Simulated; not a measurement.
## Defect calculation: Si vacancy + Sb on the Si site + Sb on the Si site + Sb on the Si site + Sb on the Si site (V_Si+Sb_Si+Sb_Si+Sb_Si+Sb_Si) in silicon

Calculation: PBE, PAW (plane waves to 420 eV). A 2×2×2 supercell of 64 sites was used; the energies come from a 2×2×2 shifted sampling of its zone. Sites at the start: the Si site; Si 2.37 Å away; Si 2.37 Å away; Si 2.37 Å away; Si 2.37 Å away. Charged cells carry a point-charge image correction with potential alignment at far atoms. Dielectric constants: PBE linear response of the host. Host gap at this level: 0.61 eV. These values are not converged in cell size to better than tenths of an eV. The semilocal functional narrows the gap, so deep levels can fall outside it. Spin–orbit coupling is left out, which matters for these heavy elements. Each state is the lowest found from its start.

Formation energies E_f are given with the Fermi level at the valence-band maximum. Chemical conditions: host crystal and elements as references (Δμ(Si) = 0.00 eV, Δμ(Sb) = 0.00 eV; Sb taken from its element, since no compound that bounds it was computed at this level; only phases computed here count, gases as isolated molecules at 0 K). Reference phases: Sb: rhombohedral Sb, Si: silicon.

```
charge         moment (μB)  largest move off a lattice site (Å)  image correction with alignment (eV)  E_f, host crystal and elements as references (eV)  above the lowest spin state (eV)
------  ------------------  -----------------------------------  ------------------------------------  -------------------------------------------------  --------------------------------
+1†                    1.0                                 0.29                                  0.56                                                  –                              0.00
0†                     0.0                                 0.30                                  0.00                                               2.10                              0.00
0†      not spin-polarised                                 0.30                                  0.00                                               2.10                              0.00
−1†             fractional                                 0.30                                 -0.36                                                  –                              0.00
−1†             fractional                                 0.30                                 -0.36                                                  –                              0.00
```

† Not settled in this cell, so no level is given: charge +1: a level filled in part, carriers not clearly localised, level within 0.1 eV of a band edge or past it; charge 0: a closed shell without carriers (each Sb keeps a lone pair), but with no settled charged state to set a level against; charge −1: fractional moment, a level filled in part, carriers not clearly localised, a large or scattered potential alignment, level within 0.1 eV of a band edge or past it.

Starting moments that weren't kept: charge 0 began with 2 μB and ended with 0.0; charge −1 began with 3 μB and ended with 0.8.

All states together cost very roughly 50 core-minutes.
